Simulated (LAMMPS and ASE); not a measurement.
Interatomic potentials scored against PBE on 6 thermal frames of Ta (bcc), 54 atoms, from CHGNet MD at 300 K and 0 GPa (started from the crystal; by its diffusion the run was solid).

Reference: DFT, PBE, plane waves, the unnamed code's default PAW set, run with the unnamed code at one k-point, whose own sampling error enters the misses (most for metals); rms force 0.72 eV/Å, static pressure -0.6 GPa, which carries the basis error of a finite cutoff. Potentials ran in LAMMPS and ASE. The frames were drawn by MD with CHGNet 0.3.0, so they lie where that potential goes, which can favour it. The MPtrj networks were trained on PBE and PBE+U, and their training set holds relaxations of crystals, many of these compositions among them. Potentials trained on another functional, or fitted to measurement, also carry the gap between that and the reference.

- Ta_param.pod: classical MD, LAMMPS pair style pod, file Ta_param.pod
- SevenNet-l3i5: SevenNet-l3i5, trained on MPtrj
- MEAM library.meam-Ta: classical MD, LAMMPS pair style meam, file library.meam (library.meam-Ta)
- CHGNet 0.3.0: CHGNet 0.3.0, trained on MPtrj (PBE and PBE+U)
- fitted Lennard-Jones: Lennard-Jones 12-6 pair potential, with sigma and epsilon fitted to these very forces
- EAM-type CuTa.eam.alloy: classical MD, LAMMPS pair style eam/alloy, file CuTa.eam.alloy
- SevenNet-0: SevenNet-0, trained on MPtrj
- CHGNet r2SCAN: CHGNet transfer-learned on r2SCAN data
- SNAP Ta06A.snap: classical MD, LAMMPS pair style snap, file Ta06A.snap

```json
[
 {"potential": "Ta_param.pod", "force RMSE (eV/Å)": "0.23", "RMSE over rms force": "0.32", "force correlation": "0.96", "relative energy RMSE (meV/atom)": "1.5", "static pressure miss (GPa)": "-2.4"},
 {"potential": "SevenNet-l3i5", "force RMSE (eV/Å)": "0.19", "RMSE over rms force": "0.26", "force correlation": "0.98", "relative energy RMSE (meV/atom)": "1.6", "static pressure miss (GPa)": "+0.3"},
 {"potential": "MEAM library.meam-Ta", "force RMSE (eV/Å)": "0.55", "RMSE over rms force": "0.75", "force correlation": "?", "relative energy RMSE (meV/atom)": "4.6", "static pressure miss (GPa)": "-2.2"},
 {"potential": "CHGNet 0.3.0", "force RMSE (eV/Å)": "0.38", "RMSE over rms force": "0.53", "force correlation": "?", "relative energy RMSE (meV/atom)": "3.0", "static pressure miss (GPa)": "+0.5"},
 {"potential": "fitted Lennard-Jones", "force RMSE (eV/Å)": "0.28", "RMSE over rms force": "0.38", "force correlation": "0.92", "relative energy RMSE (meV/atom)": "1.9", "static pressure miss (GPa)": "+8.8"},
 {"potential": "EAM-type CuTa.eam.alloy", "force RMSE (eV/Å)": "0.23", "RMSE over rms force": "0.32", "force correlation": "0.95", "relative energy RMSE (meV/atom)": "2.2", "static pressure miss (GPa)": "?"},
 {"potential": "SevenNet-0", "force RMSE (eV/Å)": "0.34", "RMSE over rms force": "0.47", "force correlation": "0.98", "relative energy RMSE (meV/atom)": "2.4", "static pressure miss (GPa)": "-0.8"},
 {"potential": "CHGNet r2SCAN", "force RMSE (eV/Å)": "0.53", "RMSE over rms force": "0.73", "force correlation": "0.95", "relative energy RMSE (meV/atom)": "3.9", "static pressure miss (GPa)": "?"},
 {"potential": "SNAP Ta06A.snap", "force RMSE (eV/Å)": "0.13", "RMSE over rms force": "0.17", "force correlation": "0.99", "relative energy RMSE (meV/atom)": "0.80", "static pressure miss (GPa)": "-2.1"}
]
```

**Question.** What belongs in the gaps?

**Answer.** 
- CHGNet 0.3.0, force correlation: 0.95
- MEAM library.meam-Ta, force correlation: 0.73
- EAM-type CuTa.eam.alloy, static pressure miss (GPa): -3.6
- CHGNet r2SCAN, static pressure miss (GPa): -1.4
